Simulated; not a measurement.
## A computed series for TaCo3: response to strain

Base system: TaCo3 (space group R-3m, No. 166; a = 5.0929 Å, c = 18.5112 Å (hexagonal axes); non-magnetic). Axes: x lies along a and z along c of the hexagonal cell.

Strains are applied to the cell and any free atomic positions relax; under biaxial strain the out-of-plane vector relaxes too.

The values are results of PBEsol, spin-orbit coupling left out, not measurements.

Candidates:
(a) strain tensor (xx, yy, zz, yz, xz, xy) = (+0.39, +1.41, +0.91, −0.29, +0.09, +0.63) %
(b) biaxial strain +1.08 %, plane normal [001], relaxed out of plane
(c) uniaxial strain ε_zz = −1.42 %
(d) isotropic strain +1.68 %

Notes on the quantities. energy relative to the base: free energy F.

Problem. Order them by energy relative to the base, lowest first.

Solution. (c) uniaxial strain ε_zz = −1.42 % (+3.9 meV/atom), (b) biaxial strain +1.08 %, plane normal [001], relaxed out of plane (+4.6 meV/atom), (a) strain tensor (xx, yy, zz, yz, xz, xy) = (+0.39, +1.41, +0.91, −0.29, +0.09, +0.63) % (+8.4 meV/atom), (d) isotropic strain +1.68 % (+24 meV/atom)

Without a gap, meshes like the base's 9×9×9 leave anisotropic stresses uncertain by several tenths of a GPa, and small strain energies with them. Whether these cells are dynamically stable was not tested. Seeded moments were not kept for the base. All final runs are without spin polarisation.
